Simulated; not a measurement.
We consider spinel ZnAl2O4, described by CAM-B3LYP (plane waves, PAW).

Run with plane-wave cutoff 460 eV, 6×6×6 k mesh, Fermi–Dirac smearing 0.01 eV, scalar-relativistic PAW data made under PBE.

Cell (measured lattice):

```
Al2ZnO4
1.0
    0.00000     4.04415     4.04415
    4.04415     0.00000     4.04415
    4.04415     4.04415     0.00000
Al Zn O
4 2 8
Cartesian
  3.03311   5.05519   3.03311
  5.05519   3.03311   3.03311
  3.03311   3.03311   5.05519
  5.05519   5.05519   5.05519
  0.00000   0.00000   0.00000
  2.02208   2.02208   2.02208
  4.93823   3.15007   4.93823
  6.96031   5.17214   5.17214
  4.93823   4.93823   3.15007
  5.17214   6.96031   5.17214
  3.15007   3.15007   3.15007
  6.96031   6.96031   6.96031
  3.15007   4.93823   4.93823
  5.17214   5.17214   6.96031
```

Problem. Predict the band gap.

Solution. 
* **band gap**: 9.29 eV (on the SCF k mesh) (direct)

Note: cell and atoms aren't relaxed at this level (largest force component 0.02 eV/Å, pressure -1.1 GPa).
